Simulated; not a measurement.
What one layer a cell, next layer shifted by [0, 1/2], start Amm2 does to PbSe

The reference is PbSe (space group Cmcm, No. 63; a = 4.250 Å, b = 11.870 Å, c = 4.451 Å; a cell from a computed database, its experimental status unchecked; a layered crystal in which each Pb has five Se neighbours).

Perturbation: the layers are restacked (one layer a cell, next layer shifted by [0, 1/2], start Amm2; a/√3 is a third of the long diagonal of a hexagonal layer's cell, and shifts in brackets are in units of the in-plane vectors) and relaxed.

All numbers come from PBE-D3(BJ) (PAW; 420 eV plane waves; spin-orbit coupling left out), earlier PAW set. Settings: 13×13×12 k-points, 0.05 eV Fermi–Dirac smearing, for the changed cell.

- Density: 8.18 g/cm³ (base 8.47 g/cm³)
- Space group: P-6m2 (No. 187) (base Cmcm (No. 63))
- Shortest interatomic distance: 3.089 Å (base 2.836 Å)
- Energy relative to the base (σ→0): +0.08 eV/atom (to 0.01 eV only: unlike meshes or grids)
- Band gap: zero (base 0.76 eV)

The restacked layers did not survive the relaxation: the final cell is of the tungsten carbide type, a three-dimensional network in which each Pb has six equally distant Se neighbours.

Final structure:

```yaml
crystal:
  lattice:
    - [4.14141, 0.00000, 0.00000]
    - [-2.07071, 3.58657, 0.00000]
    - [0.00000, 0.00000, 3.91299]
  atoms:
    - { symbol: Pb, position: [0.00000, 0.00000, 0.50000] }
    - { symbol: Se, position: [0.33333, 0.66667, 0.00000] }
```

Spin-orbit coupling, missing from the scalar runs, can matter with Pb. Whether these cells are dynamically stable was not tested. All final runs are without spin polarisation. The program warned that a D3 coordination switch lies within reach, so dispersion energies are less smooth here. This is not the structure that PbSe has at room temperature and ambient pressure. A zero or small gap of PbSe can be the functional's error rather than a property of the material.
